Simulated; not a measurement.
Start from ZrC in the rock salt structure (space group Fm-3m, No. 225; relaxed with 0.1 eV smearing).

```
ZrC
1.0
    0.00000     2.35441     2.35441
    2.35441     0.00000     2.35441
    2.35441     2.35441     0.00000
Zr C
1 1
Direct
  0.00000   0.00000   0.00000
  0.50000   0.50000   0.50000
```

Cartesian axes are those of the cell as printed.

The values are results of DFT with PBE, PAW potentials and a 420 eV plane-wave cutoff, no SOC, not measurements.

Before the change:

| Item | Result |
|---|---|
| Pressure | 0.0 GPa |
| Band gap | zero |

Perturbation: the cell is compressed by 3.00 % along z with no lateral relaxation; the atoms relax in the strained cell.

Question: What happens to the energy relative to the base?

Answer: The energy increases by 19 meV/atom.

Question: What happens to the pressure?

Answer: The pressure (mean of the normal stresses, compression positive) goes from zero to 7.6 GPa.

Question: What does the calculation give for the band gap after the change?

Answer: The band gap stays zero.

No phonon test of stability was made. All final runs are without spin polarisation.
